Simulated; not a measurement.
Consider the energy of the reaction as written. Reaction: 1/2 cell B → cell A + S (Fddd). A negative value means that the right-hand side lies lower.

Cell A: a layer of TiS2 (CdI2 type, P-3m1), 3 atoms, hexagonal cell of 3.36 Å (9.8 Å²), symmetry P-3m1 within 0.02 Å, 2.9 Å thick under 16 Å of vacuum, in-plane vectors held at the crystal's; planes from bottom to top: S | Ti | S; all atoms within 0.5 Å of the crystal's sites, in a cell too small to show a reconstruction; spin state with PBE: run without spin, k-point mesh 10×10×1.
```xyz
3
Lattice="3.3591 0.0000 0.0000 -1.6796 2.9091 0.0000 0.0000 0.0000 18.7532" Properties=species:S:1:pos:R:3 pbc="T T T"
S      0.0000     1.9394     7.9398
Ti     0.0000     0.0000     9.3766
S      1.6796     0.9697    10.8134
```

Cell B: a slab of TiS3 (P2₁/m) cut along (001), 8 atoms, rectangular cell of 4.90 × 3.37 Å (16.5 Å²), symmetry Pmmn within 0.02 Å, 5.7 Å thick under 16 Å of vacuum, in-plane vectors held at the crystal's; planes from bottom to top: S2 | Ti | S × 2 | Ti | S2; all atoms within 0.5 Å of the crystal's sites, in a cell too small to show a reconstruction; the host is a cell whose start was taken from, or built on, an entry of a structure database, and that this text hasn't matched to a measured one; spin state with PBE: run without spin, k-point mesh 6×9×1.
```
CELL_PARAMETERS angstrom
      4.90346     0.00000     0.00000
      0.00000     3.37248     0.00000
      0.00000     0.00000    21.63409
ATOMIC_POSITIONS crystal
  Ti 0.01284 0.00000 0.43818
  S  0.22246 0.50000 0.36893
  S  0.51285 0.00000 0.47957
  S  0.80389 0.50000 0.36877
  Ti 0.51298 0.50000 0.56182
  S  0.30336 0.00000 0.63107
  S  0.01297 0.50000 0.52043
  S  0.72193 0.00000 0.63123
```

Reference: S (Fddd), 32 atoms in the cell, k-point mesh 4×4×4 on the run's own vectors. Conventional cell: a = 10.321 Å, b = 12.692 Å, c = 24.375 Å, α = β = γ = 90.00°.

Computed with an electronic-structure code (plane waves, PAW), the program's default PAW set, cutoff 420 eV. The structures are at rest with PBE+D3(BJ), within the held lattices; other levels are single points on them. HSE06 runs on coarser k-point meshes, mended by the PBE difference between the two meshes. Neutral cells; Fermi-Dirac smearing of at most 0.05 eV in the solids, energies taken to zero width. The lattices are those relaxed with PBE+D3(BJ), so at other levels the solids can be strained, which adds to the spread. Larger cells are relaxed from a start prepared with the learned potential CHGNet, on a coarser mesh till forces fall under 0.03 eV/Å, which some starts already meet. A dispersion term (D3(BJ), or D4 for r2SCAN) was computed beside these levels and is taken off wherever the name lacks it. Static lattices, no vibrational contributions. No structure search was made; lower ones may exist. No correction for cell size. The cells' k-point meshes differ in density, so the last digit is unsettled.

**Question.** Give the value at the level PBE+D3(BJ).

**Answer.** 0.28 eV, for 1/2 cell B → cell A + S (Fddd).

**Question.** What do the other levels give, and how wide is the spread?

**Answer.** 
```
Level  value (eV)  less PBE+D3(BJ)
-----  ----------  ---------------
PBE          0.05            -0.23
HSE06        0.04            -0.24
```

The levels shown span 0.24 eV, from HSE06 (0.04) to PBE+D3(BJ) (0.28).

The program is a first-principles code.
